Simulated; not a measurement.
Band offset of CsPbBr3/CsSnBr3 (001) on CsSnBr3 by the potential line-up, from a (001) superlattice of 5 unit cells of CsPbBr3 and 5 of CsSnBr3 (both in the cubic perovskite type), in-plane lattice that of CsSnBr3; the cell holds Cs10Br30Pb5Sn5 (CsPbBr3 and CsSnBr3 held in this type, which need not be the stable form; untilted and non-polar, as the cell's symmetry holds it, where a distortion can lie lower). Offsets are the edge of CsSnBr3 less that of CsPbBr3.

Values marked by level come from PBE (plane waves to 420 eV, PAW); HSE06 (plane waves to 420 eV, PAW). Geometries and values that name no level are of the first. Scalar-relativistic, without spin–orbit coupling; it would lower the conduction edges, made of Pb 6p and Sn 5p states, and much more so in CsPbBr3 than in CsSnBr3. Its k-point mesh 5×5×1, Fermi–Dirac width 0.01 eV. HSE06 ran on meshes of its own (4×4×3, 4×4×4); its edges and gaps are taken over the mesh and over extra points off it, mostly where PBE has its edges.

| quantity (eV) | CsPbBr3 | CsSnBr3 |
|---|---|---|
| valence edge over the bulk's mean potential (HSE06) | 0.580 | 1.093 |
| conduction edge over the same (HSE06) | 2.717 | 2.187 |

In the superlattice the mean electrostatic potential energy in CsSnBr3 lies +0.439 eV against that in CsPbBr3 (PBE).

Task: Work out the offsets and the type of alignment at this scalar-relativistic level.

Result: Valence: 1.093 − (0.580) + (+0.439) = +0.95 eV. Conduction: 2.187 − (2.717) + (+0.439) = -0.09 eV. At this level the junction is type I (straddling). The conduction offset is small against the spin–orbit lowering of the Pb 6p edge that is left out, so with spin–orbit coupling its sign can turn and the junction become type II (staggered).
